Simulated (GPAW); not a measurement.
GPAW 25.7.0, DFT, PBE, plane waves, PAW datasets of gpaw-data 1.0.1: HgO (from the phase in space group 154, mp-1077107) (O3Hg3), 6 atoms. Basis and mesh were picked for this test and aren't claimed converged.

```yaml
cell: 3.75, 3.75, 8.90 Å; 90, 90, 120°
task: scf
mode.name: pw
mode.ecut: 500 eV
xc: PBE
k mesh: 4×4×2
kpts.gamma: true
occupations.name: fermi-dirac
occupations.width: 0.02 eV
convergence.density (electrons an electron): 1e-05
maxiter: 150
parallel.kpt: 2
parallel.band: 1
parallel.domain: 1
parallel.sl_auto: false
parallel.augment_grids: true
eigensolver.name: dav (default)
eigensolver.niter: 2 (default)
mixer.method: separate (default)
convergence.eigenstates (eV² an electron): 4e-08 (default)
convergence.energy (eV an electron): 0.0005 (default)
k-points after symmetry: 20
bands: 48
electrons: 72
plane_waves: 2772
coarse_grid: 20*20*48
symmetry_operations: 1
```

Settings of this run: mixer.beta = 0.1, mixer.nmaxold = 3, mixer.weight = 1, mixer.backend = pulay; 2 ranks.

| iteration | energy (eV) | log10 change of eigenstates | log10 change of density |
|---|---|---|---|
| 2 | -21.129868 | -1.24 | -1.11 |
| 3 | -19.113912 | -1.21 | -1.23 |
| 4 | -19.175874 | -2.21 | -1.53 |
| 5 | -19.065235 | -2.22 | -1.73 |
| 6 | -19.064256 | -3.36 | -2.45 |
| 7 | -19.063660 | -4.02 | -2.47 |
| 8 | -19.066991 | -3.62 | -2.55 |
| 9 | -19.068879 | -4.10 | -2.84 |
| 10 | -19.069287 | -4.59 | -3.13 |
| 11 | -19.069321 | -5.09 | -3.37 |
| 12 | -19.069324 | -5.99 | -3.47 |
| 13 | -19.069304 | -6.48 | -3.54 |
| 14 | -19.069299 | -6.50 | -3.69 |
| 15 | -19.069313 | -6.54 | -3.67 |
| 16 | -19.069339 | -6.32 | -3.75 |
| 17 | -19.069353 | -6.47 | -3.89 |
| 18 | -19.069357 | -6.94 | -3.96 |
| 19 | -19.069360 | -6.78 | -4.01 |
| 20 | -19.069360 | -7.42 | -4.17 |
| 21 | -19.069360 | -7.34 | -4.25 |
| 22 | -19.069360 | -7.84 | -4.35 |
| 23 | -19.069360 | -8.11 | -4.40 |
| 24 | -19.069361 | -7.80 | -4.47 |
| 25 | -19.069362 | -8.09 | -4.61 |
| 26 | -19.069362 | -7.96 | -4.64 |
| 27 | -19.069362 | -8.23 | -4.75 |
| 28 | -19.069362 | -8.59 | -4.92 |
| 29 | -19.069362 | -9.23 | -4.95 |
| 30 | -19.069362 | -9.22 | -4.99 |
| 31 | -19.069362 | -9.19 | -5.09 |

It converged after 31 SCF iterations.

Question: The cycle is slow. Which setting should be changed?

Answer: This is not unique; one that fits is mixer.beta = 0.3 (15 SCF iterations), all else kept. With more settings changed, the fewest of all runs of this system: mixer.beta = 0.6, mixer.nmaxold = 8 (11). The change moves the result by: energy under 0.001 meV/atom, forces (largest component) 2.5 meV/Å. Counts are of single runs.
